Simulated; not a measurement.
**LiTaS2 with two functionals, pressure 0.9 GPa**

Start from LiTaS₂ (space group P6_3/mmc, No. 194; a = 3.357 Å, c = 12.960 Å; a cell from a computed database, its experimental status unchecked).

(Cell as relaxed with PBE.)

Levels (PAW, earlier PAW set): PBE (420 eV, scalar-relativistic without spin-orbit coupling); r2SCAN (500 eV, no spin-orbit coupling).

Each level relaxes its own structure.

| base | PBE | r2SCAN |
|---|---|---|
| volume per atom | 15.81 Å³ | 15.68 Å³ |
| lattice parameter a | 3.357 Å | 3.348 Å |
| band gap | 0.74 eV | 0.87 eV |

One thing is altered: cell and atoms relaxed at a pressure of 0.9 GPa.

```csv
quantity,PBE,r2SCAN
band gap,0.74 eV,0.87 eV
"valence-band top at Γ (three highest levels, from the VBM)","0.00, -1.02, -2.76 eV","0.00, -1.07, -3.00 eV"
gap character,"indirect, Γ → K–Γ (45 % along)","indirect, Γ → K–Γ (45 % along)"
```

PBE's band gap lies 0.13 eV below r2SCAN's; the two agree on the gap character. Neither level is exact; r2SCAN is the comparison here, not a measurement.

With Ta present, leaving out spin-orbit coupling can change the band edges. Load acts through the strain it causes; cell and atoms are relaxed under it. Stability against distortions was not tested.
